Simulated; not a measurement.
Worked sum: formation energy of SrTiO3 (I4/mcm) from the elements

We look at the formation energy of SrTiO3 (I4/mcm) from the elements. Reaction: Ti (hcp) + Sr (fcc) + 3/2 O2 (gas) → SrTiO3 (I4/mcm). A negative value means that the right-hand side lies lower. The value is per atom of the solid.

SrTiO3 (I4/mcm), 10 atoms in the cell; this is a cell whose start was taken from, or built on, an entry of a structure database, and that this text hasn't matched to a measured one; spin state with PBE: run without spin. Conventional cell: a = 5.5565 Å, b = 5.5565 Å, c = 7.8916 Å, α = 90.00°, β = 90.00°, γ = 90.00°.

Method: PAW, neutral cells at 0 K with nuclei at rest, on structures from PBE. The program runs with its PAW set soft_1. Other levels take these structures, unless marked own geometry. The lattices are those relaxed with PBE, so at other levels the solids can be strained, which adds to the spread. A dispersion term (D3(BJ), or D4 for r2SCAN) was computed beside these levels and is taken off wherever the name lacks it. Space groups of crystals are read within 0.01 Å.

Total energies of the cells in eV, at zero smearing width. They compare only within one column; the weights balance every element.

```tsv
cell	atoms	weight	r2SCAN	r2SCAN (own geometry)
SrTiO3 (I4/mcm)	10	+1	-15549.44495	-15549.48009
Ti (hcp)	2	−1	-5008.74349	-5008.74399
Sr (fcc)	1	−2	-3555.12974	-3555.13170
O2 (gas)	2	−3	-1131.97288	-1131.97928
```

r2SCAN: (-15549.44495) − (-5008.74349) − 2 × (-3555.12974) − 3 × (-1131.97288) = -34.523 eV; dividing by 10 atoms gives -3.45 eV/atom.

r2SCAN (own geometry): (-15549.48009) − (-5008.74399) − 2 × (-3555.13170) − 3 × (-1131.97928) = -34.535 eV; dividing by 10 atoms gives -3.45 eV/atom.

What follows from the r2SCAN value: A formula unit of SrTiO3 has 5 atoms, so it forms with -3.4523 × 5 = -17.262 eV, or -1665.5 kJ/mol at 96.485 kJ/mol per eV.
